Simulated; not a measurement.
The structure below was relaxed with r2SCAN+rVV10 (PAW; 500 eV plane waves; without spin-orbit coupling), earlier PAW set.

Space group R3m, hexagonal axes (No. 160); a = 3.1754 Å, b = 3.1754 Å, c = 18.5838 Å, α = 90.00°, β = 90.00°, γ = 120.00°

| atom | site | symmetry | x | y | z |
|---|---|---|---|---|---|
| S | 3a | 3m | 0.0000 | 0.0000 | 0.6669 |
| Mo | 3a | 3m | 0.0000 | 0.0000 | 0.2499 |
| S | 3a | 3m | 0.0000 | 0.0000 | 0.4996 |

Problem. Write out a cell with all atoms.

Solution. 
```
MoS2
1.0
    3.17540     0.00000     0.00000
   -1.58770     2.74998     0.00000
    0.00000     0.00000    18.58385
S Mo
6 3
Direct
  0.66667   0.33333   0.00026
  0.33333   0.66667   0.16629
  0.33333   0.66667   0.33360
  0.00000   0.00000   0.49962
  0.00000   0.00000   0.66693
  0.66667   0.33333   0.83296
  0.00000   0.00000   0.24992
  0.66667   0.33333   0.58325
  0.33333   0.66667   0.91659
```
This is the conventional cell.

Stability against distortions was not tested. The cell was made from MoS2 in the 2H-MoS2 type structure (space group P6_3/mmc, No. 194; layered, stacked along the Cartesian z axis) by this change: the layers are restacked (one layer a cell, next layer shifted by a/√3 one way, start R3m; a/√3 is a third of the long diagonal of a hexagonal layer's cell, and shifts in brackets are in units of the in-plane vectors) and relaxed.
